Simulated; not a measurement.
## PBE-D3(BJ) against r2SCAN+rVV10: BN, uniaxial strain ε_xx = +5.35 %

The reference is BN in the h-BN type structure (space group P6_3/mmc, No. 194; a = 2.5058 Å, c = 6.6162 Å; layered, stacked along the Cartesian z axis). Axes: x lies along a and z along c of the hexagonal cell.

(Cell as relaxed with PBE-D3(BJ).)

Levels (PAW, earlier PAW set): PBE-D3(BJ) (420 eV, spin-orbit coupling left out); r2SCAN+rVV10 (500 eV, no spin-orbit coupling).

Each level relaxes its own structure.

```tsv
base	PBE-D3(BJ)	r2SCAN+rVV10
volume per atom	8.99 Å³	8.83 Å³
lattice parameter a	2.506 Å	2.500 Å
band gap	4.24 eV	4.74 eV
```

The change: uniaxial strain ε_xx = +5.35 %, all other strain components held at zero; the atoms relax in the strained cell.

| quantity | PBE-D3(BJ) | r2SCAN+rVV10 |
|---|---|---|
| shortest interatomic distance | 1.458 Å | [?] |
| stress (xx, yy, zz, yz, xz, xy; compression positive) | (-40.59, -8.82, 0.04, 0.00, 0.00, 0.00) GPa | [?] |
| largest internal atomic displacement | 0.054 Å | [?] |

What does r2SCAN+rVV10 give?


- shortest interatomic distance, r2SCAN+rVV10: 1.454 Å
- stress (xx, yy, zz, yz, xz, xy; compression positive), r2SCAN+rVV10: (-42.81, -9.00, -0.10, 0.00, 0.00, 0.00) GPa
- largest internal atomic displacement, r2SCAN+rVV10: 0.053 Å

PBE-D3(BJ)'s shortest interatomic distance lies 0.004 Å above r2SCAN+rVV10's (0.3 %). Neither level is exact; r2SCAN+rVV10 is the comparison here, not a measurement.

No phonon test of stability was made.
